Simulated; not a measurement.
## CdGeAs2: pressure series

Start from CdGeAs₂ in the chalcopyrite structure (space group I-42d, No. 122; a = 5.981 Å, c = 11.298 Å).

Cell and atoms are relaxed at each pressure.

Computed with r2SCAN/PAW, without spin-orbit coupling.

```tsv
pressure (GPa)	band gap (eV)
0	0.10
0.9	0.18
2.1	0.28
4.5	?
9	0.76
15	0.98
```

Question: Fit E_g = E₀ + αP + βP² to the rows shown and predict the withheld row.

Answer: Least squares on the printed values gives E₀ = 0.10 eV, α = 95.1 meV/GPa, β = -2.4 meV/GPa² (largest residual 0.01 eV); this predicts 0.48 eV, and the run gives 0.46 eV, 0.02 lower.

Load acts through the strain it causes; cell and atoms are relaxed under it. Stability against distortions was not tested. Competing high-pressure phases were not computed. The zero or small gap of CdGeAs2 can change with the level of theory.
